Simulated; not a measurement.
Si3Ru2 (Pbcn, No. 60) was calculated with r²SCAN+rVV10 (PAW).

Numerical settings: plane-wave cutoff 560 eV, 4×4×6 k mesh (along the axes of the cell as run), Fermi–Dirac smearing 0.01 eV, no spin polarisation, scalar-relativistic PAW data made under PBE.

Cell (relaxed at this level):

```cif
data_Ru16Si24
_chemical_formula_sum 'Si24 Ru16'
_space_group_name_H-M_alt 'P 1'
_space_group_IT_number 1
_cell_length_a 11.05933
_cell_length_b 8.93487
_cell_length_c 5.52622
_cell_angle_alpha 90.000
_cell_angle_beta 90.000
_cell_angle_gamma 90.000
loop_
_space_group_symop_operation_xyz
  'x, y, z'
loop_
_atom_site_label
_atom_site_type_symbol
_atom_site_fract_x
_atom_site_fract_y
_atom_site_fract_z
_atom_site_occupancy
Si1 Si 0.13253 0.39672 0.39584 1
Si2 Si 0.36747 0.10328 0.89584 1
Si3 Si 0.63253 0.10328 0.60416 1
Si4 Si 0.86747 0.39672 0.10416 1
Si5 Si 0.86747 0.60328 0.60416 1
Si6 Si 0.63253 0.89672 0.10416 1
Si7 Si 0.36747 0.89672 0.39584 1
Si8 Si 0.13253 0.60328 0.89584 1
Si9 Si 0.42624 0.29375 0.44289 1
Si10 Si 0.07376 0.20625 0.94289 1
Si11 Si 0.92624 0.20625 0.55711 1
Si12 Si 0.57376 0.29375 0.05711 1
Si13 Si 0.57376 0.70625 0.55711 1
Si14 Si 0.92624 0.79375 0.05711 1
Si15 Si 0.07376 0.79375 0.44289 1
Si16 Si 0.42624 0.70625 0.94289 1
Ru1 Ru 0.24573 0.18766 0.23687 1
Ru2 Ru 0.25427 0.31234 0.73687 1
Ru3 Ru 0.74573 0.31234 0.76313 1
Ru4 Ru 0.75427 0.18766 0.26313 1
Ru5 Ru 0.75427 0.81234 0.76313 1
Ru6 Ru 0.74573 0.68766 0.26313 1
Ru7 Ru 0.25427 0.68766 0.23687 1
Ru8 Ru 0.24573 0.81234 0.73687 1
Si17 Si 0.32062 0.43695 0.08674 1
Si18 Si 0.17938 0.06305 0.58674 1
Si19 Si 0.82062 0.06305 0.91326 1
Si20 Si 0.67938 0.43695 0.41326 1
Si21 Si 0.67938 0.56305 0.91326 1
Si22 Si 0.82062 0.93695 0.41326 1
Si23 Si 0.17938 0.93695 0.08674 1
Si24 Si 0.32062 0.56305 0.58674 1
Ru9 Ru 0.00000 0.04014 0.25000 1
Ru10 Ru 0.50000 0.45986 0.75000 1
Ru11 Ru 0.00000 0.95986 0.75000 1
Ru12 Ru 0.50000 0.54014 0.25000 1
Ru13 Ru 0.00000 0.57606 0.25000 1
Ru14 Ru 0.50000 0.92394 0.75000 1
Ru15 Ru 0.00000 0.42394 0.75000 1
Ru16 Ru 0.50000 0.07606 0.25000 1
```

Problem. Give the computed band gap.

Solution. 
band gap: 0.66 eV (on the SCF k mesh)

Note: the relaxation could not lower the start's symmetry, so the cell can be a saddle point above a distorted one.

Spin–orbit coupling is not included.

Static lattice: no zero-point or thermal effects.

The result took about 80 core-minutes (a rough figure).

The program is a code for electronic structure.
